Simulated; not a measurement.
Step by step: energy of one form of BC3 over another

We look at the energy of one form of BC3 over another. The value is E(A) − E(B), in meV per atom.

A: BC3 (P3₂21), 24 atoms in the cell; this is a structure built by hand that this text hasn't matched to a measured one.
```xyz
24
Lattice="5.1602 0.0000 0.0000 -2.5801 4.4688 0.0000 0.0000 0.0000 9.8202" Properties=species:S:1:pos:R:3 pbc="T T T"
B      2.1033     0.6641    -0.0078
C      2.1038     2.2249     0.0051
B      2.1036     2.3153     3.2656
C      3.4550     1.5345     3.2786
B      3.5334     1.4894     6.5390
C      2.1815     0.7095     6.5520
C      0.8749     2.9344    -0.0051
C      0.8751     4.3534    -0.0077
C      3.4552     0.1155     3.2811
C      2.1038     3.8747     3.2761
C      2.3037     3.7594     6.5441
B      0.9533     2.9794     6.5547
C      4.6839     0.5941    -0.0027
B     -0.4765     2.1535     0.0078
C     -0.4763     2.2440     3.2683
C      0.7525     1.5343     3.2657
C      0.9525     1.4188     6.5545
C     -0.2764     0.7095     6.5495
C      3.3326     2.9346     0.0077
C     -1.8275     4.3535     9.8229
C      0.7526     0.1154     3.2707
B     -0.4768     3.8047     3.2813
C     -0.3986     3.7593     6.5417
C     -1.6276     3.0501     6.5391
```

B: BC3 (P6/mmm), 8 atoms in the cell, with flat layers straight above each other; symmetry holds them there, so this stacking may be unstable against sliding; this is a structure built by hand that this text hasn't matched to a measured one.
```yaml
crystal:
  lattice:
    - [0.00000, 0.00000, 3.68110]
    - [5.15829, 0.00000, 0.00000]
    - [-2.57914, 4.46721, 0.00000]
  atoms:
    - { symbol: B, position: [0.00000, 0.66667, 0.33333] }
    - { symbol: C, position: [0.00000, 0.84123, 0.68245] }
    - { symbol: C, position: [0.00000, 0.68245, 0.84123] }
    - { symbol: C, position: [0.00000, 0.84123, 0.15877] }
    - { symbol: C, position: [0.00000, 0.15877, 0.31755] }
    - { symbol: B, position: [0.00000, 0.33333, 0.66667] }
    - { symbol: C, position: [0.00000, 0.15877, 0.84123] }
    - { symbol: C, position: [0.00000, 0.31755, 0.15877] }
```

Method: PAW, neutral cells at 0 K with nuclei at rest, on structures from PBE+D3(BJ). The program runs with its default PAW set. Other levels take these structures, unless marked own geometry. The lattices are those relaxed with PBE+D3(BJ), so at other levels the solids can be strained, which adds to the spread. Larger cells are relaxed from a start prepared with the learned potential CHGNet, on a coarser mesh till forces fall under 0.03 eV/Å, which some starts already meet.

Total energies of the cells in eV, at zero smearing width. They compare only within one column; the weights balance every element.

```csv
cell,atoms,weight,r2SCAN+D4,r2SCAN+D4 (own geometry)
A: BC3 (P3₂21),24,+1,-5466.80285,-5466.82453
B: BC3 (P6/mmm),8,−3,-1822.12853,-1822.13390
```

r2SCAN+D4: (-5466.80285) − 3 × (-1822.12853) = -0.417 eV; dividing by 24 atoms gives -17 meV/atom.

r2SCAN+D4 (own geometry): (-5466.82453) − 3 × (-1822.13390) = -0.423 eV; dividing by 24 atoms gives -18 meV/atom.

What follows from the r2SCAN+D4 value: Against the thermal energy at 300 K, k_BT = 25.9 meV, the difference of 17.4 meV per atom is 0.67 k_BT. If B is a true minimum, then to turn the order at 1000 K, where k_BT = 86.2 meV, the higher one would need 0.20 k_B per atom more entropy.
